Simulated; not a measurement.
ZnInGaO4 under a change: biaxial strain −1.21 %, plane normal [001], relaxed out of plane

Start from an ordered model of ZnInGaO$_{4}$ (space group R3m, No. 160), with Ga and Zn in separate layers; in the real crystal they share one site in a disordered way.

```
CELL_PARAMETERS angstrom
      1.65535     0.95571     8.58736
     -1.65535     0.95571     8.58736
      0.00000    -1.91143     8.58736
ATOMIC_POSITIONS crystal
  In 0.99693 0.99693 0.99693
  Ga 0.21290 0.21290 0.21290
  Zn 0.78126 0.78126 0.78126
  O  0.13651 0.13651 0.13651
  O  0.87897 0.87897 0.87897
  O  0.28863 0.28863 0.28863
  O  0.70480 0.70480 0.70480
```

Cartesian axes are those of the cell as printed.

Modification: biaxial strain −1.21 %, plane normal [001], relaxed out of plane (Cartesian); in-plane lattice clamped, the cell's extent along the normal and the atoms free.

Calculations: r2SCAN (PAW, no SOC). Settings: 12×12×12 k-points, 0.05 eV Fermi–Dirac smearing.

The volume per atom shrinks by 0.149 Å³ to 11.50 Å³ and the shortest interatomic distance falls by 0.023 Å, from 1.911 Å to 1.888 Å. The energy goes up by 3.2 meV/atom and the pressure (mean of the normal stresses, compression positive) goes from zero to 2.49 GPa. The band gap remains 1.77 eV and the gap character remains direct at Γ. The width of the top valence band goes up by 0.103 eV (0.55 eV → 0.66 eV) and the valence-band top at Γ (three highest levels, from the VBM) changes from 0.00, 0.00, -0.60 eV to 0.00, 0.00, -0.64 eV. The out-of-plane strain comes out as +1.15 % and the ratio −ε⊥/ε∥ amounts to 0.95. The mean in-plane stress (compression positive) is +3.7 GPa.

Whether these cells are dynamically stable was not tested.
